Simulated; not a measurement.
```yaml
crystal:
  lattice:
    - [3.75491, 0.00000, 0.00000]
    - [0.00000, 3.75491, 0.00000]
    - [0.00000, 0.00000, 38.61290]
  atoms:
    - { symbol: La, position: [0.00000, 0.00000, 0.00121] }
    - { symbol: N, position: [0.50000, 0.50000, 0.99549] }
    - { symbol: La, position: [0.50000, 0.50000, 0.06850] }
    - { symbol: N, position: [0.00000, 0.00000, 0.06850] }
    - { symbol: La, position: [0.00000, 0.00000, 0.13579] }
    - { symbol: N, position: [0.50000, 0.50000, 0.14152] }
    - { symbol: Sc, position: [0.50000, 0.50000, 0.19874] }
    - { symbol: As, position: [0.00000, 0.00000, 0.21170] }
    - { symbol: Sc, position: [0.00000, 0.00000, 0.28154] }
    - { symbol: As, position: [0.50000, 0.50000, 0.27971] }
    - { symbol: Sc, position: [0.50000, 0.50000, 0.35209] }
    - { symbol: As, position: [0.00000, 0.00000, 0.35351] }
    - { symbol: Sc, position: [0.00000, 0.00000, 0.42493] }
    - { symbol: As, position: [0.50000, 0.50000, 0.42468] }
    - { symbol: Sc, position: [0.50000, 0.50000, 0.49662] }
    - { symbol: As, position: [0.00000, 0.00000, 0.49672] }
    - { symbol: Sc, position: [0.00000, 0.00000, 0.56850] }
    - { symbol: As, position: [0.50000, 0.50000, 0.56850] }
    - { symbol: Sc, position: [0.50000, 0.50000, 0.64039] }
    - { symbol: As, position: [0.00000, 0.00000, 0.64029] }
    - { symbol: Sc, position: [0.00000, 0.00000, 0.71208] }
    - { symbol: As, position: [0.50000, 0.50000, 0.71233] }
    - { symbol: Sc, position: [0.50000, 0.50000, 0.78492] }
    - { symbol: As, position: [0.00000, 0.00000, 0.78350] }
    - { symbol: Sc, position: [0.00000, 0.00000, 0.85547] }
    - { symbol: As, position: [0.50000, 0.50000, 0.85730] }
    - { symbol: Sc, position: [0.50000, 0.50000, 0.93827] }
    - { symbol: As, position: [0.00000, 0.00000, 0.92531] }
```

Calculation: PBE (plane waves to 420 eV, PAW). Scalar-relativistic, without spin–orbit coupling. Its k-point mesh 10×10×1, Fermi–Dirac width 0.05 eV.

Task: This cell holds two materials in layers. Name them, and give its gap.

Result: A (001) superlattice of 3 layers of LaN and 11 of ScAs (both in the rock salt type), in-plane lattice that of LaN; the cell holds La3N3Sc11As11.
```
Property                                                                                                                    Result
-----------------------------------------------------------------------  ---------------------------------------------------------
strain of bulk ScAs held on this lattice, in plane and along the normal                                      -3.16 %, then +1.13 %
PBE gap of the superlattice by band count                                none or nearly none, so that it is metallic at this level
```
